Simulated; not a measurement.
Base system: La2O3 (space group P-3m1, No. 164).

```yaml
crystal:
  lattice:
    - [3.90611, 0.00000, 0.00000]
    - [-1.95305, 3.38279, 0.00000]
    - [0.00000, 0.00000, 6.03995]
  atoms:
    - { symbol: La, position: [0.33333, 0.66667, 0.24536] }
    - { symbol: La, position: [0.66667, 0.33333, 0.75464] }
    - { symbol: O, position: [0.00000, 0.00000, 0.00000] }
    - { symbol: O, position: [0.33333, 0.66667, 0.64601] }
    - { symbol: O, position: [0.66667, 0.33333, 0.35399] }
```

Levels (PAW): PBEsol (420 eV, no SOC); HSE06 (420 eV, spin-orbit coupling left out).

Its gap is 3.77 eV with PBEsol and 5.30 eV with HSE06.

Modification: cell and atoms relaxed at a pressure of 50 GPa.

With PBEsol the gap becomes 3.60 eV.

Question: If the HSE06 correction stayed the same, what would the HSE06 gap be, and what does the HSE06 run give?

Answer: A rigid correction of +1.53 eV gives 5.13 eV. The HSE06 run gives 5.09 eV, so the correction itself changes by -0.04 eV.

Single points use the geometry relaxed with PBEsol. HSE06 gaps are upper bounds (no full band path). Load acts through the strain it causes; cell and atoms are relaxed under it. No phonon test of stability was made. Competing high-pressure phases were not computed.
